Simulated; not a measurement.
## AlN: response to strain

Base system: AlN in the wurtzite structure (space group P6_3mc, No. 186; a = 3.130 Å, c = 5.017 Å). Axes: x lies along a and z along c of the hexagonal cell.

Strains are applied to the cell and any free atomic positions relax.

The values are results of DFT with PBE, PAW potentials and a 420 eV plane-wave cutoff, no SOC, earlier PAW set, not measurements.

Candidates:
(a) uniaxial strain ε_zz = +1.81 %
(b) strain tensor (xx, yy, zz, yz, xz, xy) = (+0.02, −3.68, −0.79, −0.69, +0.67, +1.06) %
(c) strain tensor (xx, yy, zz, yz, xz, xy) = (−0.13, −1.53, +0.93, −0.17, +0.49, +1.88) %

Notes on the quantities. energy relative to the base: free energy F.

Question: Order them by energy relative to the base, highest first.

Answer: (b) strain tensor (xx, yy, zz, yz, xz, xy) = (+0.02, −3.68, −0.79, −0.69, +0.67, +1.06) % (+23 meV/atom), (c) strain tensor (xx, yy, zz, yz, xz, xy) = (−0.13, −1.53, +0.93, −0.17, +0.49, +1.88) % (+9.7 meV/atom), (a) uniaxial strain ε_zz = +1.81 % (+3.8 meV/atom)

No phonon test of stability was made.
